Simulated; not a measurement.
Checking a run of the unnamed code on NiF₄ (I4/mcm, 10 atoms in the cell). The aim is a self-consistent single point with DFT, PBEsol, plane waves, default PAW files made with PBE.

Cell that was meant: a = 6.3611 Å, b = 6.3611 Å, c = 6.3611 Å, α = 129.01°, β = 129.01°, γ = 75.00°.

Part of the input:

```yaml
  occupations:
    method: fermi_dirac
    width: 0.05 eV
  convergence:
    dr2_threshold: 1.0e+00 eV
output:
  forces: true
  eigenvalues: true
```

Output, abridged:

```
WARN basis.ecutwfc = 420 eV, the default
   [... lines left out ...]
PAW frozen core: F, regenerated for the run's functional, and the local potential with it
Initial density: superposition of atomic densities (chi_scale 0.1, normalization cell, long waves kept (reshape's long-wave potential 0.47 eV rms))
Starting moments: Σ|m| = 4 μB on 2 of 10 sites
Initial wavefunctions: pseudopotential atomic-orbital guess
Eigensolver: davidson
Functional: x = pbesol(κ = 0.804, μ = 0.12345679012345678), c = pbesol(β = 0.046)
SCF iter   1: F=—  HF=-18018.168899 eV  |F-HF|=—  |Δ(HF+E_count)|=         —  Δρ=2.85e-1 (↑1.05e-1 ↓2.85e-1)  dr2=1.82e2  dr2_m=1.56e1  M=0.046 μB ∫|m|=0.227 μB  β_m=0.30  ethr=3.10e-3  ⟨swp⟩=6.0  Hψ=6467  notcnv=0  defer=2
Mixer restart at iter 1: flushing history
all-band conjugate gradients solve this SCF's bands
preconditioner: auto → none
   [... lines left out ...]
SCF iter   9: F=—  HF=-18002.329129 eV  |F-HF|=—  |Δ(HF+E_count)|=   4.74e-3  Δρ=7.43e-4 (↑1.40e-4 ↓7.43e-4)  dr2=6.68e-4  dr2_m=1.75e-4  M=4.000 μB ∫|m|=4.136 μB  β_m=0.58  ethr=3.53e-6  ⟨swp⟩=2.0  Hψ=2984  notcnv=0  defer=94
SCF iter  10: F=-18002.329114 eV  HF=-18002.329121 eV  |F-HF|=6.67e-6  |Δ(HF+E_count)|=   7.88e-6  Δρ=2.16e-4 (↑1.02e-4 ↓2.16e-4)  dr2=2.14e-5  dr2_m=2.14e-5  M=4.000 μB ∫|m|=4.137 μB  ethr=7.26e-7  ⟨swp⟩=8.9  Hψ=8549  notcnv=0
SCF 1 converged in 10 iterations: F = -18002.329114 eV  dr2 = 2.14e-5
Magnetization: 4.0000 μB (48.0000 up, 44.0000 down)
Absolute magnetization: 4.1409 μB (∫|ρ↑−ρ↓|, with the PAW one-centre terms)
Spin contamination: 0.0110 ħ² per cell (⟨S²⟩ above its minimum at these occupations)
Per-site moments (μB) at R_I (Å): [(1.0923342058313605, 0.7232679940722718), (1.0923342058313592, 0.7232679940722717), (0.18884553683810376, 0.7232679940722718), (0.18884553683810384, 0.7232679940722722), (0.18884553683810332, 0.7232679940722717), [...]
Free energy (F): -18002.329114 eV
Internal energy: -18002.198160 eV  (E = F + TS)
E sigma→0 (E₀):  -18002.263637 eV
Entropy (-TS):   -0.130954 eV (-13.095 meV/atom)
Fermi energy:    -0.531545 eV
--- Forces (eV/Å), atoms counted from 1 ---
   [... lines left out ...]
  atom  10  F     -0.53707711     0.53707711     0.58500186
--- Stress (GPa, compression-positive) ---
       -4.348273      -0.000000       0.000000
       -0.000000      -4.348273       0.000000
        0.000000       0.000000      -5.832616
  P = ⅓ Tr σ = -4.8431 GPa (-48.431 kbar)
  The stress holds the Pulay correction. Without it, at fixed plane waves, as pw.x and ABINIT print it: P = -5.5933 GPa
```

Q: Can these results be used? Check the input.

A: The results can be used. The input holds a convergence threshold that is too loose, which can do harm: a loop that stops early leaves an energy error of second order in the density error, but errors of first order in forces and stress. Here it did none. The run converged in 10 iterations, and against the sound input the free energy stays essentially unchanged (within 1 meV/atom), the pressure stays at -4.84 GPa, the largest force hardly changes (0.958 to 0.959 eV/Å) and the size of the net moment stays at 0.40 μB/atom.

The sound input it was made from differs as follows (other fixes are possible):
```diff
-  convergence:
-    dr2_threshold: 1.0e+00 eV
```

With that input, the run converged in 14 iterations: free energy E − TS (on the zero of these files) -18002.3291 eV; Fermi level (on the code's own zero) -0.53 eV; pressure -4.84 GPa; largest force (vector length) 0.958 eV/Å; size of the cell's spin moment 4.00 μB (DFT, PBEsol, plane waves, default PAW files made with PBE).

On the sound input: the starting cell comes from a database of computed structures (which also holds hypothetical and non-ambient phases and stackings), without a prior relaxation at this level. The magnetic order is the one reached from the typed start; others were not searched systematically. With a pressure of about -5 GPa the cell is away from its equilibrium volume at this level. The unnamed code's pressure includes its estimate of the finite-basis (Pulay) stress. Without the estimate this run gives -5.59 GPa.

Keys are those of the unnamed code.
